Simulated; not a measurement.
Start of a relaxation of bcc V (0 0 1) on zinc-blende InP (0 0 1) (film strained to the substrate, started from cuts of the bulks and a machine-learned relaxation; slabs In6P5 and V16, which can lie off the formulas), prepared with a machine-learned potential:…

```yaml
crystal:
  lattice:
    - [4.21436, 0.00000, -0.01251]
    - [0.00000, 4.21436, 0.03578]
    - [1.31011, 0.61010, 27.58278]
  atoms:
    - { symbol: In, position: [0.98646, 0.76556, 0.12617] }
    - { symbol: In, position: [0.54911, 0.16368, 0.04833] }
    - { symbol: In, position: [0.90763, 0.83134, 0.33794] }
    - { symbol: In, position: [0.44440, 0.34379, 0.23211] }
    - { symbol: In, position: [0.70069, 0.76173, 0.52311] }
    - { symbol: In, position: [0.37605, 0.30072, 0.44473] }
    - { symbol: P, position: [0.06338, 0.65766, 0.01595] }
    - { symbol: P, position: [0.92841, 0.34042, 0.28519] }
    - { symbol: P, position: [0.46695, 0.85025, 0.17755] }
    - { symbol: P, position: [0.17699, 0.25226, 0.55555] }
    - { symbol: P, position: [0.39107, 0.81456, 0.39212] }
    - { symbol: V, position: [0.65458, 0.73290, 0.64893] }
    - { symbol: V, position: [0.15297, 0.23262, 0.64962] }
    - { symbol: V, position: [0.66818, 0.24537, 0.59473] }
    - { symbol: V, position: [0.17251, 0.74462, 0.59482] }
    - { symbol: V, position: [0.62670, 0.70879, 0.75851] }
    - { symbol: V, position: [0.12686, 0.20887, 0.75837] }
    - { symbol: V, position: [0.63912, 0.22058, 0.70384] }
    - { symbol: V, position: [0.13974, 0.72066, 0.70373] }
    - { symbol: V, position: [0.60224, 0.68700, 0.86775] }
    - { symbol: V, position: [0.10223, 0.18693, 0.86774] }
    - { symbol: V, position: [0.61466, 0.19767, 0.81308] }
    - { symbol: V, position: [0.11465, 0.69764, 0.81315] }
    - { symbol: V, position: [0.57422, 0.67083, 0.97683] }
    - { symbol: V, position: [0.07262, 0.16660, 0.97677] }
    - { symbol: V, position: [0.58829, 0.17740, 0.92271] }
    - { symbol: V, position: [0.08890, 0.67693, 0.92189] }
```

All values below come from PBE (plane waves to 420 eV, PAW). No spin–orbit coupling; the runs are not spin-polarised. Its k-point mesh 7×7×1, Fermi–Dirac width 0.05 eV.

Held fixed: cell quantities a, b, gamma; free forces relaxed under 0.04 eV/Å.

### Question
What does it relax into, and how much energy is released?

### Answer
The energy falls by 1.632 eV, and the end has space group P1.

```yaml
crystal:
  lattice:
    - [4.21311, -0.00160, -0.10319]
    - [-0.00303, 4.21046, -0.18469]
    - [0.71708, -0.83749, 27.94826]
  atoms:
    - { symbol: In, position: [0.70055, 0.83693, 0.12408] }
    - { symbol: In, position: [0.69997, 0.29953, 0.04899] }
    - { symbol: In, position: [0.70085, 0.94519, 0.33884] }
    - { symbol: In, position: [0.20077, 0.39175, 0.23212] }
    - { symbol: In, position: [0.70079, 0.54261, 0.52219] }
    - { symbol: In, position: [0.20072, 0.50040, 0.44697] }
    - { symbol: P, position: [0.20010, 0.77995, 0.01040] }
    - { symbol: P, position: [0.70051, 0.41886, 0.28548] }
    - { symbol: P, position: [0.20027, 0.86533, 0.17837] }
    - { symbol: P, position: [0.20204, 0.06226, 0.56087] }
    - { symbol: P, position: [0.20049, 0.97359, 0.39262] }
    - { symbol: V, position: [0.70141, 0.60725, 0.65151] }
    - { symbol: V, position: [0.20156, 0.10734, 0.65168] }
    - { symbol: V, position: [0.70178, 0.08028, 0.59863] }
    - { symbol: V, position: [0.20102, 0.58105, 0.59933] }
    - { symbol: V, position: [0.70173, 0.65962, 0.75966] }
    - { symbol: V, position: [0.20166, 0.15902, 0.75891] }
    - { symbol: V, position: [0.70163, 0.13331, 0.70442] }
    - { symbol: V, position: [0.20143, 0.63336, 0.70420] }
    - { symbol: V, position: [0.70151, 0.70949, 0.86692] }
    - { symbol: V, position: [0.20171, 0.20972, 0.86706] }
    - { symbol: V, position: [0.70202, 0.18341, 0.81168] }
    - { symbol: V, position: [0.20171, 0.68374, 0.81231] }
    - { symbol: V, position: [0.70048, 0.76128, 0.97193] }
    - { symbol: V, position: [0.20065, 0.26141, 0.97266] }
    - { symbol: V, position: [0.70113, 0.23546, 0.91979] }
    - { symbol: V, position: [0.20109, 0.73526, 0.91961] }
```
